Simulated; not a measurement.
Here is the system:

```yaml
crystal:
  lattice:
    - [0.00000, 2.94043, 2.94043]
    - [2.94043, 0.00000, 2.94043]
    - [2.94043, 2.94043, 0.00000]
  atoms:
    - { symbol: Al, position: [0.00000, 0.00000, 0.00000] }
    - { symbol: Sb, position: [0.75000, 0.75000, 0.75000] }
```

Method: PBEsol with spin-orbit coupling, rigid bands (plane waves, PAW). Condition of this run: hydrostatic pressure 10 GPa (the target of the relaxation). Geometry: cell and atoms relaxed with PBEsol, then loaded as said.

Question: Predict the electron conductivity mass (n e² τ/σ) at 300 K, by direction if it differs.

Answer: 0.34 mₑ.

Question: What conductivity effective mass do dilute holes have at 300 K?

Answer: 0.36 mₑ.

Question: And the band gap?

Answer: 0.64 eV at this level; semilocal functionals usually fall short of the measured gap.

Rigid bands, one relaxation time for all states, no polarons.
